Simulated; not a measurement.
How far PBE and r2SCAN part for BeTe, Sb on a Te site

The parent structure is a 16-atom supercell of BeTe in the zinc blende structure (space group F-43m, No. 216; a = 5.6637 Å) at its relaxed geometry.

(Cell as relaxed with PBE.)

Levels (PAW): PBE (420 eV, spin-orbit coupling left out); r2SCAN (500 eV, without spin-orbit coupling).

Each level relaxes its own structure.

It is then changed as follows: one Te atom is replaced by Sb, atoms relaxed at fixed cell, starting from a slightly rattled geometry.

```tsv
quantity	PBE	r2SCAN
pressure	-0.2 GPa	-0.3 GPa
largest displacement of a host atom from its site in the perfect cell	0.02 Å	0.02 Å
```

The two agree on the largest displacement of a host atom from its site in the perfect cell. Neither level is exact; r2SCAN is the comparison here, not a measurement.

Other magnetic orders, which the real material may have, were not ruled out. The cell is small, so the values are those of an ordered compound at a high defect concentration; dilute-limit values will differ. A case with no gap was solved on a k-mesh chosen for an insulator, which is coarse for it. Starting moments died away, wholly or in part, for Sb on a Te site; another magnetic solution may exist.
